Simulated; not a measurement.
The parent structure is GaAs in the zinc blende structure (space group F-43m, No. 216; a = 5.659 Å).

The change: a fraction x = 0.75 of the Ga sites is given to Al, ordered in a cell of 8 atoms (starting symmetry P-4m2) and fully relaxed.

Levels (PAW, earlier PAW set): PBEsol (420 eV, scalar-relativistic without spin-orbit coupling); HSE06 (420 eV, no spin-orbit coupling); PBEsol+SOC (420 eV, with spin-orbit coupling).

At the geometry relaxed with PBEsol, these levels gave the following band gaps, in shuffled order: (a) 1.33 eV, (b) 2.07 eV, (c) 1.23 eV.

Q: Match each gap to its level.

A: (a) PBEsol; (b) HSE06; (c) PBEsol+SOC.

Single points use the geometry relaxed with PBEsol. HSE06 was sampled on its mesh, a few special points and the semilocal edge points, so its gap is an upper bound. The spin-orbit shifts are approximate. These are small ordered cells, not random alloys; other orderings at the same x differ. No phonon test of stability was made.
